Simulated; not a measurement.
End structure of the (10-10) surface of wurtzite GaN in its 1x1 cell (cut with top plane Ga + N, bottom plane Ga + N), outermost plane spacing 0.93 Å in the ideal cut:

```
CELL_PARAMETERS angstrom
      3.21848     0.00000     0.00000
      0.00000     5.24310     0.00000
      0.00000     0.00000    45.00000
ATOMIC_POSITIONS crystal
  Ga 0.50000 0.03037 0.18616
  N  0.50000 0.37557 0.18039
  Ga 0.00000 0.49453 0.19835
  N  0.00000 0.87043 0.20014
  Ga 0.00000 0.00248 0.24294
  N  0.00000 0.37658 0.24187
  Ga 0.50000 0.49606 0.26218
  N  0.50000 0.87427 0.26258
  Ga 0.50000 0.99929 0.30407
  N  0.50000 0.37543 0.30388
  Ga 0.00000 0.49798 0.32444
  N  0.00000 0.87499 0.32451
  Ga 0.00000 0.99859 0.36584
  N  0.00000 0.37520 0.36581
  Ga 0.50000 0.49833 0.38644
  N  0.50000 0.87512 0.38644
  Ga 0.50000 0.99846 0.42774
  N  0.50000 0.37517 0.42774
  Ga 0.00000 0.49841 0.44838
  N  0.00000 0.87515 0.44838
  Ga 0.00000 0.99843 0.48968
  N  0.00000 0.37516 0.48968
  Ga 0.50000 0.49843 0.51032
  N  0.50000 0.87516 0.51032
  Ga 0.50000 0.99841 0.55162
  N  0.50000 0.37515 0.55162
  Ga 0.00000 0.49846 0.57226
  N  0.00000 0.87517 0.57226
  Ga 0.00000 0.99833 0.61356
  N  0.00000 0.37512 0.61356
  Ga 0.50000 0.49859 0.63416
  N  0.50000 0.87520 0.63419
  Ga 0.50000 0.99798 0.67556
  N  0.50000 0.37499 0.67549
  Ga 0.00000 0.49929 0.69593
  N  0.00000 0.87543 0.69612
  Ga 0.00000 0.99606 0.73782
  N  0.00000 0.37427 0.73742
  Ga 0.50000 0.50248 0.75706
  N  0.50000 0.87658 0.75813
  Ga 0.50000 0.99453 0.80165
  N  0.50000 0.37043 0.79986
  Ga 0.00000 0.53037 0.81384
  N  0.00000 0.87557 0.81961
```

Set-up: 44 atoms, Ga22N22, 28.8 Å thick at the start; mesh 8x5x1; 0.025 eV smearing; dipole correction on; all atoms relaxed; symmetry of the start imposed; no spin, no spin-orbit, no U.

Task: What is the computed surface energy (mean of both faces) (unnamed code with PBE)?

Result: 1.56 J/m²

Task: What is the computed electron affinity (the ionisation potential less the bulk band gap) (PBE)?

Result: 4.10 eV

Task: Estimate the ionisation potential (bulk valence edge below the top vacuum level) that PBE returns for this input.

Result: 5.81 eV
